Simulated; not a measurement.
GaAs in the zinc blende type, held in plane at the (110) lattices named and relaxed along the normal at PBE; compressive side. Left out are strains over 5 %, unequal in-plane strains and gaps under 0.1 eV.

Levels used, each named beside its values: PBE (plane waves to 420 eV, PAW); HSE06 (plane waves to 420 eV, PAW). Geometries and values that name no level are of the first. Scalar-relativistic, without spin–orbit coupling; PBE gaps are too small against experiment. HSE06 ran on meshes of its own (5×4×5); its edges and gaps are taken over the mesh and over extra points off it, mostly where PBE has its edges.

```json
[
 {"in-plane lattice of": "Si", "in-plane strain (%)": "-4.770", "HSE06 gap (eV)": "1.02"},
 {"in-plane lattice of": "GaP", "in-plane strain (%)": "-4.160", "HSE06 gap (eV)": "1.16"},
 {"in-plane lattice of": "AlP", "in-plane strain (%)": "-4.130", "HSE06 gap (eV)": "1.16"},
 {"in-plane lattice of": "GaAs -2 %", "in-plane strain (%)": "-1.970", "HSE06 gap (eV)": "1.15"},
 {"in-plane lattice of": "BeTe", "in-plane strain (%)": "-1.420", "HSE06 gap (eV)": "1.11"},
 {"in-plane lattice of": "AlAs", "in-plane strain (%)": "-0.2800", "HSE06 gap (eV)": "1.03"}
]
```

Q: Does y = a + b x describe these rows, with x the second column and y the third?

A: Poorly. Fitted to all rows but the one at x = -1.970, it gives a = 1.064 and b = -0.0108 and misses them by 0.058 (root mean square), 41 % of their range.
